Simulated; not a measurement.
**MoS2 (P-3m1, No. 164, 12 atoms in the cell: a slab of four MoS2 layers with vacuum between its periodic images along c, not the bulk crystal; start mp-1027525; a measured phase of this formula has another space group): properties by level of theory**

| level (code) | lattice parameter a (Å) | cohesive energy (eV/atom) | band gap (eV) |
|---|---|---|---|
| LDA | 3.122 | 6.28 | 0.85 |
| PBEsol | 3.141 | 5.60 | 1.10 |
| r²SCAN | 3.185 | ___ | 1.22 |

### Question
Fill in the missing entry.

### Answer

- r²SCAN, cohesive energy (eV/atom): 4.82

Computed values are for a static lattice. Levels without +SOC have no spin–orbit coupling; where heavier elements are present it shifts gaps, mostly down, and can invert bands. The crystal itself was run without spin with LDA, PBEsol, r²SCAN; a magnetic state was not tried in these runs. Each level is taken at its own relaxed cell. Cutoffs differ between the levels. The program's density-functional and Hartree–Fock values are scalar-relativistic unless marked +SOC, with PAW data made under PBE.

Caveats: the relaxation could not lower the start's symmetry, so the cell can be a saddle point above a distorted one (LDA, PBEsol, r²SCAN). The program's density-functional and Hartree–Fock values are scalar-relativistic unless marked +SOC, with PAW data made under PBE.

Free atoms are spin-polarised, in the lowest state found; at levels without +SOC their spin–orbit coupling is left out.

A start named mp-… is a Materials Project structure, which need not be a measured phase.
